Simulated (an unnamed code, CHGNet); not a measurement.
# Lattice constant a of Hf2Si (I4/mcm, No. 140, 6 atoms in the cell; start mp-9938) at several levels of theory

No measured value is used here.

| level (code) | value (Å) |
|---|---|
| CHGNet-r²SCAN | 6.376 |
| LDA (unnamed code) | 6.448 |
| PBE (unnamed code) | 6.583 |
| PBE-D3(BJ) (unnamed code) | 6.518 |
| PBE-D4 (unnamed code) | 6.547 |
| r²SCAN-D4 (unnamed code) | 6.548 |
| r²SCAN+rVV10 (unnamed code) | 6.541 |

Density-functional levels without +SOC have no spin–orbit coupling. CHGNet-r²SCAN, LDA, PBE, PBE-D3(BJ), PBE-D4, r²SCAN-D4, r²SCAN+rVV10: the relaxation could not lower the start's symmetry, so the cell can be a saddle point above a distorted one. The unnamed code's density-functional and Hartree–Fock values are scalar-relativistic unless marked +SOC, with PAW data made under PBE.

Machine-learned potentials (CHGNet-r²SCAN) are trained on DFT data: a solid inside that data is no test of them.

A start named mp-… is a Materials Project structure, which need not be a measured phase.

The unnamed code is a quantum-chemistry and plane-wave program.
